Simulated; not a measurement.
Total energies of slabs of the (110) face of bcc Ta (7.789 Å² a face), relaxed in the 1x1 cell at growing thickness on one mesh; they count from the potentials' own zero. For a series of one composition E(N) = N·e + 2γA once the faces are apart.

Method: PBE (plane waves to 420 eV, PAW).

```csv
slab,atoms N,E (eV)
2 atoms,2,-19862.175
3 atoms,3,-29794.433
4 atoms,4,-39726.716
5 atoms,5,-49658.951
6 atoms,6,-59591.208
7 atoms,7,?
8 atoms,8,-79455.717
10 atoms,10,-99320.223
```

Task: Fit a straight line y = a·x + b by least squares to the 7 complete rows (x: atoms N; y: E (eV)).

Result: the means are x̄ = 5.4285714 and ȳ = -53915.63186; Σ(x − x̄)² = 47.714 and Σ(x − x̄)(y − ȳ) = -473910.471, so a = -9932.25539 and b = ȳ − a·x̄ = 2.3260. The largest residual is 0.0204. The slope is the bulk energy an atom on this mesh, and γ = b/2A = 2.39 J/m² (1 eV/Å² = 16.02 J/m²); the thickest slab against a separate bulk run gives 2.37 J/m².

Task: What does the line predict for the withheld row, 7 atoms, and what did the calculation give?

Result: the line gives -69523.462; the calculation gave -69523.464, a miss of -0.002, of the size of the fitted rows' scatter and rounding.
